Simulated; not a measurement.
Subject: the formation energy of SiC3 (P-4m2) from the elements. Reaction: Si (diamond) + 3 C (graphite) → SiC3 (P-4m2). The sign is products less reactants. The value is per atom of the solid.

SiC3 (P-4m2), 4 atoms in the cell; this is a structure built by hand that this text hasn't matched to a measured one, k-point mesh 12×12×8 on the run's own vectors.
```yaml
crystal:
  lattice:
    - [2.78473, 0.00000, 0.00000]
    - [0.00000, 2.78473, 0.00000]
    - [0.00000, 0.00000, 4.09261]
  atoms:
    - { symbol: C, position: [0.00000, 0.00000, 0.00000] }
    - { symbol: C, position: [0.00000, 0.50000, 0.78862] }
    - { symbol: Si, position: [0.50000, 0.50000, 0.50000] }
    - { symbol: C, position: [0.50000, 0.00000, 0.21138] }
```

Si (diamond, Fd-3m), 2 atoms in the cell, k-point mesh 10×10×10 on the run's own vectors. Conventional cell: a = 5.4214 Å, b = 5.4214 Å, c = 5.4214 Å, α = 90.00°, β = 90.00°, γ = 90.00°.

C (graphite, P6₃/mmc), 4 atoms in the cell, k-point mesh 18×18×6 on the run's own vectors. Conventional cell: a = b = 2.465 Å, c = 6.742 Å, α = β = 90.00°, γ = 120.00°.

Computed with an electronic-structure code (plane waves, PAW), the program's default PAW set, cutoff 420 eV, 500 eV for r2SCAN. The structures are at rest with PBE+D3(BJ); other levels are single points on them. HSE06 runs on coarser k-point meshes, mended by the PBE difference between the two meshes. Some cells are metallic or hold partly filled levels, where a hybrid on a coarse mesh is less sure. Neutral cells; Fermi-Dirac smearing of at most 0.05 eV in the solids, energies taken to zero width. The lattices are those relaxed with PBE+D3(BJ), so at other levels the solids can be strained, which adds to the spread. A dispersion term (D3(BJ), or D4 for r2SCAN) was computed beside these levels and is taken off wherever the name lacks it. Nuclei at rest; no vibrational terms.

Predict the value from r2SCAN+D4.

0.46 eV/atom, for Si (diamond) + 3 C (graphite) → SiC3 (P-4m2).

What do the other levels give, and how wide is the spread?


```csv
Functional,value (eV/atom),less r2SCAN+D4
PBE,0.50,0.04
PBE+D3(BJ),0.45,-0.01
HSE06,0.47,0.01
```

The levels span 0.05 eV/atom, from PBE+D3(BJ) (0.45) to PBE (0.50).

The program is a quantum-chemistry and plane-wave code.
